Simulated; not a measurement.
```xyz
12
Lattice="4.5122 0.0000 0.0000 0.0000 4.5122 0.0000 0.0000 0.0000 30.9529" Properties=species:S:1:pos:R:3 pbc="T T T"
Cl     1.1280    -1.1280     7.4927
K      3.3841     1.1280     7.5405
Cl     3.3841    -3.3841    10.6924
K      5.6402    -1.1280    10.6815
Cl     5.6402    -5.6402    13.8790
K      7.8963    -3.3841    13.8825
Cl     7.8963    -7.8963    17.0739
K     10.1524    -5.6402    17.0704
Cl    10.1524   -10.1524    20.2605
K     12.4085    -7.8963    20.2714
Cl    12.4085   -12.4085    23.4603
K     14.6645   -10.1524    23.4124
```

No spin polarisation.

Calculations: Kohn–Sham DFT with the PBE functional, run with PAW and 420 eV plane waves, no spin-orbit coupling. Γ-centred 7×7×1 mesh, Fermi–Dirac width 0.05 eV. The cell is a slab with vacuum along z.

Q: Predict the gap character, layer's space group and band gap.

A: The gap character comes out as direct at Γ and the layer's space group (with vacuum) is P4/nmm (No. 129). The band gap is 4.93 eV.

Whether these cells are dynamically stable was not tested. The cell was made from KCl in the rock salt structure (space group Fm-3m, No. 225) by this change: a free-standing slab of 6 layers (12 atoms, 2 a layer) is cut normal to the z axis, with 15 Å of vacuum and the in-plane cell held at bulk.
